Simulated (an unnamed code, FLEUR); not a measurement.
A FLEUR input for a self-consistent single point of HfH₂ (I4/mmm, 3 atoms in the cell) (DFT, PBEsol, all-electron FLAPW (FLEUR), scalar-relativistic valence):

Input of the input generator:

```
HfH2
&input film=f /
-3.2051474724 3.2051474724 3.9720229003
3.2051474724 -3.2051474724 3.9720229003
3.2051474724 3.2051474724 -3.9720229003
1.0
1.0 1.0 1.0

3
72 0.0000000000 0.0000000000 0.0000000000
1 0.2500000000 0.7500000000 0.5000000000
1 0.7500000000 0.2500000000 0.5000000000

&comp jspins=1 /
&exco xctyp='PBEs' /
&kpt div1=9 div2=9 div3=9 /
&end /
```

```xml
<?xml version="1.0" encoding="UTF-8" standalone="no"?>
<fleurInput fleurInputVersion="0.39">
   <comment>
      HfH2                                                                                                
   </comment>
   <calculationSetup>
      <cutoffs Kmax="4.8" Gmax="19.2" GmaxXC="19.2" numbands="0"/>
      <scfLoop itmax="60" minDistance="0.00001" maxIterBroyd="15" imix="Anderson" alpha="0.05" precondParam="0.0" spinf="2.0"/>
      <coreElectrons ctail="T" frcor="F" kcrel="0" coretail_lmax="0"/>
      <xcFunctional name="PBEs" relativisticCorrections="F"/>
      <magnetism jspins="1"/>
      <soc l_soc="F" theta="0.0" phi="0.0" spav="F"/>
      <expertModes spex="0" secvar="F"/>
      <geometryOptimization l_f="T" forcealpha="1.0" forcemix="BFGS" epsdisp="0.00001" epsforce="0.00001"/>
      <ldaU l_linMix="F" mixParam="0.05" spinf="1.0"/>
   </calculationSetup>
   <cell>
      <bzIntegration valenceElectrons="28.0" mode="gauss" fermiSmearingEnergy="0.00499791">
         <kPointListSelection listName="default-1"/>
         <!-- k-points included here -->
         <xi:include xmlns:xi="http://www.w3.org/2001/XInclude" href="kpts.xml"> </xi:include>
      </bzIntegration>
      <!-- symmetry operations included here -->
      <xi:include xmlns:xi="http://www.w3.org/2001/XInclude" href="sym.xml"> </xi:include>
      <bulkLattice scale="1.0">
         <bravaisMatrix>
            <row-1>   -3.2051474724000002     3.2051474724000002     3.9720229002999998</row-1>
            <row-2>    3.2051474724000002    -3.2051474724000002     3.9720229002999998</row-2>
            <row-3>    3.2051474724000002     3.2051474724000002    -3.9720229002999998</row-3>
         </bravaisMatrix>
      </bulkLattice>
   </cell>
   <atomSpecies>
      <species name="Hafnium (Hf)" element="Hf" atomicNumber="72">
         <mtSphere radius="2.45" gridPoints="863" logIncrement="0.015"/>
         <atomicCutoffs lmax="10" lnonsphr="8"/>
         <electronConfig flipSpins="F">
            <coreConfig>(1s1/2) (2s1/2) (2p1/2) (2p3/2) (3s1/2) (3p1/2) (3p3/2) (4s1/2) (3d3/2) (3d5/2) (4p1/2) (4p3/2) (4d3/2) (4d5/2)</coreConfig>
            <valenceConfig>(5s1/2) (5p1/2) (5p3/2) (6s1/2) (4f5/2) (4f7/2) (5d3/2) (5d5/2)</valenceConfig>
            <stateOccupation state="(5d3/2)" spinUp="0.4" spinDown="0.4"/>
            <stateOccupation state="(5d5/2)" spinUp="0.6" spinDown="0.6"/>
         </electronConfig>
         <energyParameters s="6" p="6" d="5" f="5"/>
         <lo type="SCLO" l="0" n="5" eDeriv="0"/>
         <lo type="SCLO" l="1" n="5" eDeriv="0"/>
         <lo type="SCLO" l="3" n="4" eDeriv="0"/>
      </species>
      <species name="Hydrogen (H)" element="H" atomicNumber="1">
         <mtSphere radius="1.07" gridPoints="377" logIncrement="0.022"/>
         <atomicCutoffs lmax="6" lnonsphr="4"/>
         <electronConfig flipSpins="F">
            <coreConfig></coreConfig>
            <valenceConfig>(1s1/2)</valenceConfig>
            <stateOccupation state="(1s1/2)" spinUp="0.5" spinDown="0.5"/>
         </electronConfig>
         <energyParameters s="1" p="2" d="3" f="4"/>
      </species>
   </atomSpecies>
   <atomGroups>
      <atomGroup species="Hafnium (Hf)">
         <relPos label="                   1">.0000000000 .0000000000 .0000000000</relPos>
         <force calculate="T" relaxXYZ="TTT"/>
      </atomGroup>
      <atomGroup species="Hydrogen (H)">
         <relPos label="                   2">1.000/4.000 -1.000/4.000 1.000/2.000</relPos>
         <relPos label="                   3">-1.000/4.000 1.000/4.000 1.000/2.000</relPos>
         <force calculate="T" relaxXYZ="TTT"/>
      </atomGroup>
   </atomGroups>
   <output dos="F" band="F" slice="F">
      <checks vchk="F" cdinf="F"/>
      <bandDOS minEnergy="-.5*Htr" maxEnergy="0.5*Htr" sigma="0.015" storeEVData="T"/>
      <vacuumDOS vacdos="F" integ="F" star="F" nstars="0" locx1="0.0" locy1="0.0" locx2="0.0" locy2="0.0" nstm="0" tworkf="0.0"/>
      <unfoldingBand unfoldBand="F" supercellX="1" supercellY="1" supercellZ="1"/>
      <plotting iplot="0" polar="F">
         <plot TwoD="T" vec1="  1.0  0.0  0.0" vec2="  0.0  1.0  0.0" vec3="  0.0  0.0  1.0" zero="  0.0  0.0  0.0" file="plot"/>
      </plotting>
      <chargeDensitySlicing numkpt="0" minEigenval="0.0" maxEigenval="0.0" nnne="0" pallst="F"/>
      <specialOutput eonly="F"/>
      <magneticCircularDichroism mcd="F" energyLo="-10.0" energyUp="0.0"/>
   </output>
  <!-- We include the file relax.xml here to enable relaxations (see documentation) -->
  <xi:include xmlns:xi="http://www.w3.org/2001/XInclude" href="relax.xml"> <xi:fallback/> </xi:include>
</fleurInput>
```

### Question
Give the unnamed-code input for the same structure, mesh, smearing and functional.

### Answer
One input that does it (others would too):

Unnamed-code input:
```yaml
crystal:
  lattice:
    - [-1.696091, 1.696091, 2.101904]
    - [1.696091, -1.696091, 2.101904]
    - [1.696091, 1.696091, -2.101904]
  atoms:
    - { symbol: Hf, position: [0.000000, 0.000000, 0.000000] }
    - { symbol: H, position: [0.250000, 0.750000, 0.500000] }
    - { symbol: H, position: [0.750000, 0.250000, 0.500000] }
kpoints:
  mp_grid: { grid: [9, 9, 9] }
hamiltonian:
  xc: pbesol
  pseudopotentials: { paw: { folder: ./paw }, kind: paw }
scf:
  occupations: { method: gaussian, width: 0.01 Ry }
output:
  forces: true
  eigenvalues: true
  stress: true
```

Basis settings and potentials, where a program has them, do not carry over. This input uses DFT, PBEsol, plane waves, PAW files made with PBE. The width in Ry is rounded to four decimals.

The starting cell comes from a database of computed structures (which also holds hypothetical and non-ambient phases and stackings), without a prior relaxation at this level. For this run, on top of that: lattice scaled by 0.98.
